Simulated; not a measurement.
A stack in vacuum: Sc-slab (√3×√3) on MoS2 (√3×√3), started at antiparallel, shifted by (2/3,1/3) (MoS2 trigonal-prismatic (1H); the planes next to the gap being S below and Sc above; layers strained to one cell); the local minimum reached from a spacing of 2.9 Å, and another start can end elsewhere.

Method: PBE+D3(BJ) (plane waves to 420 eV, PAW). Scalar-relativistic, without spin–orbit coupling; the runs are not spin-polarised. Its k-point mesh 9×9×1, Fermi–Dirac width 0.05 eV. A dipole correction is on.

### Question
Predict its spacing, binding and band alignment.

### Answer
- gap between facing atomic planes: 1.77 Å
- step of the vacuum level across the stack (top less bottom): -0.92 eV
- in-plane strain of Sc-slab against the same thin slab relaxed alone: -2.6 %
- interaction energy of the frozen layers: -202.9 meV/Å²
- interaction energy without the D3 term at this geometry: -135.7 meV/Å²
- work functions of the lower and upper faces: 4.63 and 3.71 eV
- estimate of the barrier from a rigid shift of the sheet's edges: withheld, since binding this strong or this close can mix the sheet's bands with the metal's
- work function of the free Sc-slab face: 3.76 eV
- electron barrier by the Schottky–Mott rule, from the layers frozen as in the stack: -0.39 eV
